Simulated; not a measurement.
Starting structure for the (21-32) surface of hcp Be in its 1x1 cell, outermost plane spacing 0.23 Å in the ideal cut.

```
CELL_PARAMETERS angstrom
      4.22522     0.00000     0.00000
      1.80402     5.47204     0.00000
      0.00000     0.00000    26.50000
ATOMIC_POSITIONS crystal
  Be 0.07941 0.73177 0.30217
  Be 0.31118 0.02447 0.31077
  Be 0.77471 0.10988 0.32798
  Be 0.00648 0.40259 0.33658
  Be 0.47001 0.48800 0.35378
  Be 0.70178 0.78071 0.36238
  Be 0.16531 0.86612 0.37958
  Be 0.39707 0.15883 0.38819
  Be 0.86061 0.24424 0.40539
  Be 0.09237 0.53695 0.41399
  Be 0.55590 0.62236 0.43119
  Be 0.78767 0.91507 0.43979
  Be 0.25120 0.00048 0.45699
  Be 0.48297 0.29319 0.46560
  Be 0.94650 0.37860 0.48280
  Be 0.17826 0.67131 0.49140
  Be 0.64180 0.75672 0.50860
  Be 0.87356 0.04942 0.51720
  Be 0.33709 0.13484 0.53440
  Be 0.56886 0.42754 0.54301
  Be 0.03239 0.51296 0.56021
  Be 0.26416 0.80566 0.56881
  Be 0.72769 0.89108 0.58601
  Be 0.95945 0.18378 0.59461
  Be 0.42299 0.26919 0.61181
  Be 0.65475 0.56190 0.62042
  Be 0.11828 0.64731 0.63762
  Be 0.35005 0.94002 0.64622
  Be 0.81358 0.02543 0.66342
  Be 0.04535 0.31814 0.67202
  Be 0.50888 0.40355 0.68923
  Be 0.74065 0.69626 0.69783
```

Computed with PBE (plane waves to 420 eV, PAW).

Model: 32-atom slab, 10.5 Å thick at the start (thin: gaps and levels are the slab's own), 9x7x1 mesh, Fermi-Dirac 0.1 eV, dipole correction, all atoms relaxed; symmetry of the start imposed; no spin, no spin-orbit, no U.

### Question
Which atoms move most when this structure relaxes, how far, and what energy is gained?

### Answer
the energy falls by 0.46 eV. Moves over a fifth of the largest (Å, atoms counted from 1):

```tsv
atom	Δx	Δy	Δz
Be1	-0.19	0.13	0.10
Be32	0.19	-0.13	-0.10
Be5	-0.01	0.07	-0.18
Be28	0.01	-0.07	0.18
Be2	0.01	-0.11	0.08
Be31	-0.01	0.11	-0.08
Be6	-0.05	0.03	0.04
Be27	0.05	-0.03	-0.04
Be7	0.00	-0.02	0.06
Be8	-0.01	0.05	-0.03
Be25	0.01	-0.05	0.03
Be26	0.00	0.02	-0.06
```

Path of the relaxation:

| step | E − E_final (eV) | largest force component (eV/Å) |
|---|---|---|
| 1 | 0.456 | 0.715 |
| 2 | 0.069 | 0.272 |
| 4 | 0.010 | 0.051 |
| 5 | 0.006 | 0.037 |
| 6 | 0.000 | 0.019 |
